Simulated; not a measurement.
```xyz
4
Lattice="1.8804 1.0856 6.1447 -1.8804 1.0856 6.1447 0.0000 -2.1713 6.1447" Properties=species:S:1:pos:R:3 pbc="T T T"
Ga     0.0000     0.0000    18.3856
Ga     0.0000     0.0000     9.2667
P      0.0000     0.0000    11.5290
As     0.0000     0.0000     2.2953
```

Relaxed-ion tensors in this frame from DFT at the LDA level. Proper piezoelectric stress tensor e (C/m²), from an 8×8×8 k-mesh that leaves some of these small entries unresolved, so that e31 above all, and the d that follows from e, are rough:

```
 0.00   0.00   0.00   0.00  -0.03   0.05
 0.05  -0.05   0.00  -0.03   0.00   0.00
-0.03  -0.03   0.08   0.00   0.00   0.00
```

Stiffness C (GPa):

```
  206   89.0   77.2  -16.4    0.0    0.0
 89.0    206   77.2   16.4    0.0    0.0
 77.2   77.2    219    0.0    0.0    0.0
-16.4   16.4    0.0   46.3    0.0    0.0
  0.0    0.0    0.0    0.0   46.3  -16.4
  0.0    0.0    0.0    0.0  -16.4   58.7
```

The cell is a database entry relaxed within its symmetry; it need not be the phase found at ambient conditions. The polar cell is relaxed at 10 GPa. The structure is held there; whether it is the stable one at that pressure was not tested.

Q: Obtain the piezoelectric strain tensor d.

A: d = e S with S = C⁻¹, in pC/N:

```
 0.0   0.0   0.0   0.0  -0.4   0.7
 0.4  -0.4   0.0  -0.4   0.0   0.0
-0.2  -0.2   0.5   0.0   0.0   0.0
```
Away from Γ the polar cell without biaxial strain shows no imaginary mode on a 2×2×2 mesh.
